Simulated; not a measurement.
Given:

```
CELL_PARAMETERS angstrom
     -1.90133     2.69417     5.71469
      1.90133    -2.69417     5.71469
      1.90133     2.69417    -5.71469
ATOMIC_POSITIONS crystal
  S  0.00000 0.00000 0.00000
  Se 0.66724 0.66724 0.00000
  Se 0.33276 0.33276 0.00000
  Mg 0.50000 0.00000 0.50000
  Mg 0.15827 0.65827 0.50000
  Mg 0.84173 0.34173 0.50000
```

No spin polarisation.

Computed with r2SCAN, no spin-orbit coupling. Settings: 11×11×11 k-points, 0.05 eV Fermi–Dirac smearing.

Problem. Predict the gap character and band gap.

Solution. 
* **Gap character (in this cell's own zone, which can be folded)**: indirect, midway along Γ–X → R (the highest filled band is nearly flat there: Γ lies only 0.002 eV lower)
* **Band gap**: 2.68 eV

Each cell is one ordered arrangement of few atoms, which overstates ordering effects compared with a random alloy. No phonon test of stability was made. The cell was made from MgS by this change: x(Se) = 0.667, 6 atoms, Immm.
